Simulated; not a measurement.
Related cells compared by their size of the site moment on Co.

Cell A: a slab of Co (hcp, P6₃/mmc) cut along (0001), 33 atoms, hexagonal cell of 4.99 Å (21.5 Å²), symmetry P3m1, 15.2 Å thick under 16 Å of vacuum, in-plane vectors held at the crystal's; planes from bottom to top: Co4 × 8 | O, its two faces unlike (dipole correction applied); added, foreign or displaced atoms, above the top plane: O bound to 3 Co at 1.85 Å; spin state with PBE: parallel moments, net moment 52.1 μB a cell, k-point mesh 8×8×1.
```xyz
33
Lattice="4.9867 0.0000 0.0000 2.4933 4.3186 0.0000 0.0000 0.0000 31.2580" Properties=species:S:1:pos:R:3 pbc="T T T"
Co     4.9867     1.4396     8.0231
Co     2.4933     1.4395     8.0224
Co     6.2333     3.5988     8.0231
Co     3.7401     3.5988     8.0231
Co     0.0000     0.0000     9.9831
Co     2.4933     0.0001     9.9830
Co     1.2467     2.1593     9.9830
Co     3.7400     2.1593     9.9830
Co     4.9867     1.4397    12.0289
Co     2.4933     1.4395    12.0275
Co     6.2332     3.5987    12.0289
Co     3.7402     3.5987    12.0289
Co     0.0000     0.0000    14.0355
Co     2.4933     0.0002    14.0328
Co     1.2468     2.1592    14.0328
Co     3.7399     2.1592    14.0328
Co     4.9867     1.4386    16.0608
Co     2.4933     1.4395    16.0654
Co     6.2341     3.5993    16.0608
Co     3.7392     3.5993    16.0608
Co     0.0000     0.0000    18.0832
Co     2.4933    -0.0011    18.0668
Co     1.2457     2.1598    18.0668
Co     3.7410     2.1598    18.0668
Co     4.9867     1.4432    20.1130
Co     2.4933     1.4395    20.0875
Co     6.2302     3.5970    20.1130
Co     3.7432     3.5970    20.1130
Co     0.0000     0.0000    22.0233
Co     2.4933    -0.0418    22.1164
Co     1.2105     2.1802    22.1164
Co     3.7762     2.1802    22.1164
O      2.4933     1.4395    23.2209
```

Cell B: a slab of Co (hcp, P6₃/mmc) cut along (0001), 9 atoms, hexagonal cell of 2.49 Å (5.4 Å²), symmetry P3m1, 15.3 Å thick under 16 Å of vacuum, in-plane vectors held at the crystal's; planes from bottom to top: Co × 8 | O, its two faces unlike (dipole correction applied); added, foreign or displaced atoms, above the top plane: O bound to 3 Co at 1.78 Å; spin state with PBE: parallel moments, net moment 11.8 μB a cell, k-point mesh 21×21×1.
```
CELL_PARAMETERS angstrom
      2.49334     0.00000     0.00000
      1.24667     2.15929     0.00000
      0.00000     0.00000    31.25797
ATOMIC_POSITIONS crystal
  Co 0.66667 0.66667 0.25623
  Co 0.00000 0.00000 0.31893
  Co 0.66667 0.66667 0.38432
  Co 0.00000 0.00000 0.44856
  Co 0.66667 0.66667 0.51310
  Co 0.00000 0.00000 0.57782
  Co 0.66667 0.66667 0.64198
  Co 0.00000 0.00000 0.71054
  O  0.66667 0.66667 0.74413
```

All numbers come from an electronic-structure code, plane waves with PAW, the program's default PAW set, cutoff 420 eV, 500 eV for r2SCAN. The structures are at rest with PBE, within the held lattices; other levels are single points on them. Neutral cells; Fermi-Dirac smearing of at most 0.10 eV in the solids, energies taken to zero width. The lattices are those relaxed with PBE, so at other levels the solids can be strained, which adds to the spread. Larger cells are relaxed from a start prepared with the learned potential CHGNet, on a coarser mesh till forces fall under 0.03 eV/Å, which some starts already meet. Cells are local rest points, mostly with their start's symmetry. No Hubbard U is applied. Spin states are those reached from the starting moments, not proven ground states. Values are for these cell sizes. A dispersion term ran beside these levels; it doesn't touch the electrons. Spin density integrated in a sphere around each atom; mean over the atoms, with the range where they differ.

Values (μB):

| cell | PBE | r2SCAN |
|---|---|---|
| A | 1.69 (1.49 to 1.85) | 1.93 (1.84 to 2.02) |
| B | 1.53 (0.24 to 1.78) | 1.73 (0.34 to 2.02) |

With PBE the value of A exceeds that of B by 0.16 μB. With r2SCAN the value of A exceeds that of B by 0.2 μB.
